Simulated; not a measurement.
wurtzite GaN: the defect Ga vacancy + O on the N site + O on the N site + O on the N site

Computed with PBE, PAW (plane waves to 420 eV). A supercell of 96 sites (3×2×2 repeats of a cell of 8 atoms) was used; the energies come from a 2×2×2 shifted sampling of its zone. Sites at the start: the Ga site; N 1.97 Å away; N 1.97 Å away; N 1.98 Å away, along c. Finite-size correction: monopole term and site-potential alignment. Dielectric constants: PBE linear response of the host. Host gap at this level: 1.71 eV. Finite-size and sampling errors can reach tenths of an eV here. Levels are measured in PBE's own, too narrow, gap. Spin–orbit coupling is left out. Each state is the lowest found from its start.

Formation energies E_f are given with the Fermi level at the valence-band maximum. Chemical conditions: Ga-rich (Δμ(Ga) = 0.00 eV, Δμ(N) = -0.88 eV, Δμ(O) = -3.04 eV, bounded by beta Ga2O3; only phases computed here count, gases as isolated molecules at 0 K); N-rich (Δμ(Ga) = -0.88 eV, Δμ(N) = 0.00 eV, Δμ(O) = -2.45 eV, bounded by beta Ga2O3; only phases computed here count, gases as isolated molecules at 0 K). Reference phases: Ga: alpha gallium, N: N2 molecule in a box, O: O2 molecule in a box.

The name describes the start; the neighbours show where the atoms ended.

Charges with a result: +1, 0, −1. Others weren't obtained, and one of them could lie lower, also by skipping a charge.

```tsv
charge	moment (μB)	largest move off a lattice site (Å)	neighbours of the last O atom of the defect at the end (Å)	image correction with alignment (eV)	E_f, Ga-rich (eV)	E_f, N-rich (eV)	above the lowest spin state (eV)
+1	1.0	0.26	Ga 1.93, Ga 1.93, Ga 1.94, N 3.06, Ga 3.06, N 3.06, N 3.06	-0.11	0.66	0.66	0.00
+1	1.0	0.26	Ga 1.93, Ga 1.93, Ga 1.94, N 3.06, Ga 3.06, N 3.06, N 3.06	-0.11	0.66	0.66	0.00
0†	0.0	0.25	Ga 1.92, Ga 1.93, Ga 1.94, N 3.03, N 3.04, N 3.04, Ga 3.04	0.06	1.03	1.03	0.00
0†	not spin-polarised	0.25	Ga 1.92, Ga 1.93, Ga 1.94, N 3.03, N 3.04, N 3.04, Ga 3.04	0.06	1.03	1.03	0.00
−1*	quenched	0.24	Ga 1.92, Ga 1.93, Ga 1.94, N 3.04, N 3.05, N 3.05, Ga 3.06	–	–	–	0.00
−1*	quenched	0.24	Ga 1.92, Ga 1.93, Ga 1.94, N 3.04, N 3.05, N 3.05, Ga 3.06	–	–	–	0.00
```

* At this level the carrier isn't localised at the defect: at charge −1 electrons occupy the conduction band. Such a state is shallow or no state of the defect, and this cell gives it no level.

† Not settled in this cell, so no level is given: charge 0: a correction for the charge's moments that the other states lack.

Starting moments that weren't kept: charge +1 began with 3 μB and ended with 1.0; charge 0 began with 2 μB and ended with 0.0; charge −1 began with 1 μB and ended with 0.0; charge −1 began with 3 μB and ended with 0.0.

Flagged in the runs: a host whose relaxation on this sampling wasn't shown to rest.

All states together cost very roughly 9 core-hours.
